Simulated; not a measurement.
For LaN (model structure, started from the HgO type, Fm-3m, No. 225, 6 atoms in the cell), LDA (PAW) gives:

```
Property              Value
------------------  -------
lattice constant a  5.216 Å
bulk modulus B0     136 GPa
band gap            0.00 eV
```

**Question.** What does r²SCAN (plane waves, PAW) give for the same quantities?

**Answer.** 
- lattice constant a: 5.305 Å (goes up by 1.7 %)
- bulk modulus: 132 GPa (shrinks by 2.9 %)
- band gap: 0.21 eV (grows by 0.21 eV)

Changes are worked out from the printed values.

Unless a cell is named, each level is at its own relaxed cell (LDA 17.74, r²SCAN 18.66 Å³/atom).

Levels without +SOC have no spin–orbit coupling; where heavier elements are present it shifts gaps, mostly down, and can invert bands. A gap of zero means that the bands touch or overlap. Density-functional gaps are differences of (generalised) Kohn–Sham levels.

Caveats: the bulk modulus is −V dP/dV from two relaxed cells at ±2 % in volume (LDA, r²SCAN). The program's density-functional and Hartree–Fock values are scalar-relativistic unless marked +SOC, with PAW data made under PBE.

A model structure was made by putting elements into a prototype or built by hand; here it ended with the formula and space group of a phase in our tables.
